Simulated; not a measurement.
System: interstitial H in epsilon TaN (neutral cell). The step: H moves alone to another site; the atom moves 2.06 Å along (0.23, 0.45, 0.00) of the unit cell; the moving atom starts with neighbours 4 N at 2.31, 2 N at 2.47; 2 Ta at 1.92, 2 Ta at 2.12 Å and ends with 4 N at 2.31, 2 N at 2.47; 2 Ta at 1.92, 2 Ta at 2.12 Å. DFT values are from the program (plane-wave PAW, 420 eV unless said) in a cell of 72 host sites, spin-restricted, static, with no finite-size correction. Sites that were not tried may lie lower. For the PBE band: the saddle point's order was not checked, and it lies on a symmetry element of the cell, where a band can be held.

```json
[
 {"Level": "CHGNet universal potential (has no charge state), its own band", "Forward barrier (eV)": "0.37", "Cost of the band or of the saddle's single point": "-"},
 {"Level": "PBE, a 2×2×2 k-point mesh shifted by half a step along c, band relaxed", "Forward barrier (eV)": "0.76", "Cost of the band or of the saddle's single point": "around 70 core-minutes (rough)"},
 {"Level": "PBE, a 3×3×3 k-point mesh shifted by half a step along c, same geometries", "Forward barrier (eV)": "0.85", "Cost of the band or of the saddle's single point": "around 8 core-minutes (rough)"},
 {"Level": "r2SCAN at 500 eV, a 2×2×2 k-point mesh shifted by half a step along c, same geometries", "Forward barrier (eV)": "(withheld)", "Cost of the band or of the saddle's single point": "around 5 core-minutes (rough)"}
]
```

Q: Complete the blanks.

A: 
- r2SCAN at 500 eV, a 2×2×2 k-point mesh shifted by half a step along c, same geometries, Forward barrier (eV): 0.84

The program is an electronic-structure code.
